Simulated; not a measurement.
Starting structure for a constructed model of the (000-1) surface of 4H silicon carbide, C-terminated, full C adlayer on top sites (bottom of the slab: 1 H on 1 bottom site).

```
CELL_PARAMETERS angstrom
      3.09409     0.00000     0.00000
     -1.54704     2.67956     0.00000
      0.00000     0.00000    27.50000
ATOMIC_POSITIONS crystal
  Si 0.66667 0.33333 0.34792
  C  0.00000 0.00000 0.37098
  Si 0.00000 0.00000 0.44002
  C  0.33333 0.66667 0.46282
  Si 0.33333 0.66667 0.53208
  C  0.00000 0.00000 0.55515
  Si 0.00000 0.00000 0.62419
  C  0.66667 0.33333 0.64699
  H  0.66667 0.33333 0.29410
  C  0.66667 0.33333 0.70590
```

These are PBE (plane waves to 420 eV, PAW) values and carry that method's errors.

Slab: 10 atoms, 11.3 Å thick at the start with caps and adatoms (thin: gaps and levels are the slab's own); k 10x10x1, smearing 0.025 eV, dipole-corrected; 2 atoms held, the rest relaxed; symmetry of the start imposed; spin-polarised (started with 1 μB on the C adatom, ended nearly non-magnetic at 0.06 μB a cell; other magnetic states not tried), no spin-orbit, no U. Held atoms (counted from 1): 1, 2.

Question: Which atoms move most when this structure relaxes, how far, and what energy is gained?

Answer: the energy falls by 0.45 eV. It is one candidate, not shown to be the stable structure of the face. Moves over a fifth of the largest (Å, atoms counted from 1):

```
atom    Δx    Δy     Δz
----  ----  ----  -----
C10   0.00  0.00  -0.16
C8    0.00  0.00   0.06
```

Path of the relaxation:

| step | E − E_final (eV) |
|---|---|
| 1 | 0.451 |
| 2 | 0.154 |
| 3 | 0.105 |
| 4 | 0.001 |
| 5 | 0.000 |
| 6 | 0.000 |
